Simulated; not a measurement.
A periodic model of amorphous carbon (C$_{100}$):

```
CELL_PARAMETERS angstrom
     10.11582     0.01965     0.04464
      0.01965    10.08867     0.01706
      0.04455     0.01702     9.32714
ATOMIC_POSITIONS crystal
  C  0.65089 0.27160 0.02233
  C  0.65986 0.41618 0.49238
  C  0.53970 0.33097 0.50246
  C  0.21049 0.41017 0.83539
  C  0.64534 0.90371 0.92120
  C  0.40227 0.33215 0.51066
  C  0.86184 0.09315 0.75415
  C  0.52375 0.58740 0.84237
  C  0.92053 0.47780 0.18442
  C  0.81554 0.69765 0.86567
  C  0.54155 0.34017 0.08528
  C  0.08495 0.54978 0.54891
  C  0.53771 0.48725 0.10465
  C  0.36508 0.21525 0.60395
  C  0.25779 0.22175 0.68294
  C  0.34609 0.90492 0.70014
  C  0.73748 0.78992 0.93821
  C  0.81538 0.72750 0.57627
  C  0.76800 0.08693 0.63881
  C  0.54532 0.89518 0.04149
  C  0.01246 0.47395 0.29120
  C  0.95975 0.04037 0.98479
  C  0.86602 0.36212 0.12816
  C  0.69670 0.03082 0.93073
  C  0.98258 0.14939 0.69582
  C  0.50283 0.62578 0.70922
  C  0.83897 0.04738 0.88906
  C  0.72447 0.76979 0.08508
  C  0.59351 0.92399 0.55002
  C  0.99148 0.91830 0.58397
  C  0.09281 0.69418 0.51519
  C  0.21282 0.29009 0.06209
  C  0.12200 0.69624 0.36864
  C  0.42363 0.80645 0.42241
  C  0.61647 0.83836 0.15289
  C  0.19718 0.55547 0.02110
  C  0.79883 0.69326 0.17793
  C  0.66341 0.55073 0.45095
  C  0.44205 0.67057 0.45195
  C  0.32241 0.97809 0.96316
  C  0.10502 0.58310 0.27984
  C  0.91767 0.48763 0.85171
  C  0.08247 0.96210 0.97607
  C  0.12229 0.82530 0.99512
  C  0.58166 0.20330 0.55337
  C  0.29701 0.87540 0.45425
  C  0.31251 0.24392 0.16475
  C  0.16793 0.29795 0.74691
  C  0.29359 0.55135 0.63573
  C  0.87201 0.59269 0.10516
  C  0.62208 0.13382 0.00507
  C  0.90383 0.38546 0.51421
  C  0.00276 0.16726 0.01312
  C  0.47510 0.12062 0.60771
  C  0.26410 0.16863 0.28975
  C  0.43702 0.99179 0.03899
  C  0.76873 0.33466 0.53783
  C  0.14093 0.81324 0.27482
  C  0.08764 0.26240 0.40453
  C  0.64367 0.82236 0.30520
  C  0.92150 0.28417 0.99602
  C  0.78110 0.30665 0.04485
  C  0.20657 0.91837 0.33529
  C  0.75953 0.66226 0.46016
  C  0.47296 0.98472 0.63568
  C  0.09504 0.12138 0.45478
  C  0.71917 0.20419 0.57396
  C  0.21678 0.48583 0.52555
  C  0.02979 0.06745 0.57568
  C  0.49814 0.11611 0.07692
  C  0.75144 0.73439 0.32100
  C  0.53995 0.59061 0.36828
  C  0.83675 0.66466 0.71481
  C  0.14806 0.62336 0.13893
  C  0.54505 0.55234 0.97081
  C  0.24804 0.53569 0.78057
  C  0.19454 0.04531 0.98643
  C  0.21534 0.77233 0.89106
  C  0.18966 0.06342 0.34357
  C  0.41133 0.62146 0.60172
  C  0.09846 0.82973 0.58972
  C  0.24712 0.87253 0.59169
  C  0.73509 0.95781 0.58434
  C  0.99522 0.35866 0.39381
  C  0.30777 0.87746 0.84243
  C  0.28295 0.38999 0.44459
  C  0.84850 0.87314 0.57088
  C  0.52683 0.54674 0.23501
  C  0.22014 0.29430 0.35344
  C  0.44819 0.24243 0.12288
  C  0.20206 0.41433 0.98798
  C  0.86893 0.58956 0.95278
  C  0.14432 0.17553 0.01683
  C  0.55861 0.86431 0.42138
  C  0.90012 0.54409 0.71329
  C  0.12375 0.76478 0.12884
  C  0.23051 0.63097 0.89365
  C  0.02838 0.26823 0.75574
  C  0.95395 0.35497 0.86542
  C  0.96055 0.48660 0.58871
```

Computed with PBE-D3(BJ), scalar-relativistic without spin-orbit coupling (plane waves to 420 eV, PAW). Neutral PBE cell: geometry relaxed on one k-point at (1/4, 1/4, 1/4), pressure and energy from a 2×2×2 Γ-centred mesh; Fermi-Dirac width 0.01 eV; collinear spin, started from moments on atoms. In the spin-polarised cell the level spacing at the Fermi energy can part levels of unlike spin.

Preparation: random packing, a CHGNet melt and quench, and a DFT relaxation. The hot cell started wider than the set density and was brought back towards it in steps. It is the lowest in DFT energy of 2 quenches. It is a model cell: composition and starting density were chosen by hand, and all elements were melted together. The geometry includes D3(BJ) dispersion. Its density started from a set value of 2.12 and ended at 2.10 g/cm³. The simulated quench (nominally 820 K/ps over its main leg) is rapid and tends to freeze in more defects than a deposited or slowly cooled glass has. A cell of this size samples the disorder only roughly. Volume and shape were free in the relaxation.

**Question.** Give the pressure, the energy against reference phases and the spacing of the highest filled and lowest empty levels.

**Answer.** 
```json
{
  "Pressure on a 2×2×2 Γ-centred mesh": "0.03 GPa",
  "Largest force and stress component on that mesh (the relaxation ran on one k-point at (1/4, 1/4, 1/4))": "0.21 eV/Å and 0.2 GPa",
  "Energy relative to graphite (lowest mix at this level among the phases computed, not always the ambient ones)": "0.741 eV/atom",
  "Level spacing at the Fermi energy on a 2×2×2 Γ-centred mesh (PBE)": "0.03 eV by band count (about three times the smearing width)",
  "net_moment": "0.04 μB (unpaired spins of both signs, a broken-symmetry state)"
}
```

**Question.** In a separate PBE run sampled at the zone centre alone, how localised are the states just below and above the Fermi level (participation number: the atoms over which a state spreads)?

**Answer.** The highest filled state is spread over 39.2 atoms' worth, largest on C45, with weights by element (charge in smoothed Voronoi cells) C 1.00. The lowest empty state is spread over 23.7 atoms' worth, largest on C88, with weights by element (charge in smoothed Voronoi cells) C 1.00.

The zone-centre run holds larger local moments (3.7 μB per cell summed in absolute value, against 1.8 μB on the 2×2×2 mesh), so these spreads belong to a different spin state and are only a rough guide to the cell above.

On the 2×2×2 mesh the levels at the Fermi energy are partly filled through the smearing. So small a spacing in one fast-quenched cell at PBE doesn't show the material to be a metal.

Bonds are counted up to C-C 1.74 Å.

A PBE run started with 1 μB on atoms that lack a bond or may hold spare charge kept moments and lay lower, so the cell was relaxed again with them.
